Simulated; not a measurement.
O interstitial in zinc-blende BN (the name describes the start): one set of geometries, relaxed with PBE, evaluated (PAW, plane waves to 420 eV, 500 eV under r2SCAN) with PBE, r2SCAN.

Details: 64-site cell; 2×2×2 shifted k-points; start: void with 4N nearest; charged states image-corrected; not converged in cell size; relaxed from one start, so a lower configuration may exist; ε(0/−1) lies above the host's conduction-band edge with PBE, so it is a formal energy difference and no level in the gap; flagged in the runs: a doubtful potential alignment, a strain field that reaches the edge of the cell.

```csv
quantity,PBE,r2SCAN
host gap (eV),4.46,?
ε(+1/0) above the VBM (eV),0.73,?
"ε(0/−1) above the VBM (eV), not thermodynamic with PBE",5.55,?
"ε(−1/−2) above the VBM (eV), not thermodynamic with PBE",3.39,?
largest moment on one atom at charge +1 (μB),0.32,?
neutral formation energy against O2 molecule in a box (eV),6.67,?
largest moment on one atom at charge −1 (μB),0.23,?
```

Task: Given the lower rungs, what does r2SCAN give?

Result: 
- host gap (eV), r2SCAN: 4.99
- ε(+1/0) above the VBM (eV), r2SCAN: 0.93
- ε(0/−1) above the VBM (eV), not thermodynamic with PBE, r2SCAN: 5.82
- ε(−1/−2) above the VBM (eV), not thermodynamic with PBE, r2SCAN: 3.74
- largest moment on one atom at charge +1 (μB), r2SCAN: 0.36
- neutral formation energy against O2 molecule in a box (eV), r2SCAN: 6.51
- largest moment on one atom at charge −1 (μB), r2SCAN: 0.26

The program is an electronic-structure code.
